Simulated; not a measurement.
Take SnO (space group Cmce, No. 64; a layered polymorph, not the common tetragonal litharge form) as the base.

```
CELL_PARAMETERS angstrom
      2.25447    -2.58128     0.00000
      2.25447     2.58128     0.00000
      0.00000     0.00000    12.14426
ATOMIC_POSITIONS crystal
  Sn 0.07038 0.92962 0.00045
  Sn 0.92962 0.07038 0.50045
  Sn 0.43025 0.56975 0.22877
  Sn 0.56975 0.43025 0.72877
  O  0.47130 0.52870 0.05378
  O  0.52870 0.47130 0.55378
  O  0.02937 0.97063 0.17546
  O  0.97063 0.02937 0.67546
```

Cartesian axes are those of the cell as printed.

Calculations: r2SCAN+rVV10/PAW, scalar-relativistic without spin-orbit coupling.

For the base:

- Pressure = 0.00 GPa
- Valence-band top at Γ = 0.00, -1.71, -2.67 eV

Modification: compressive biaxial strain of 3.70 % in the plane normal to [001], as in epitaxy on a mismatched substrate; the out-of-plane cell vector and the atoms relax.

What does the calculation give for the pressure after the change?

The pressure (mean of the normal stresses, compression positive) goes from zero to 3.72 GPa.

How does this affect the valence-band top at Γ?

The valence-band top at Γ (three highest levels, from the VBM) becomes 0.00, -2.00, -2.83 eV (base: 0.00, -1.71, -2.67 eV).

What does the calculation give for the out-of-plane strain after the change?

The out-of-plane strain amounts to +1.85 %.

The levels and masses belong to the bands next to the band gap. Whether these cells are dynamically stable was not tested.
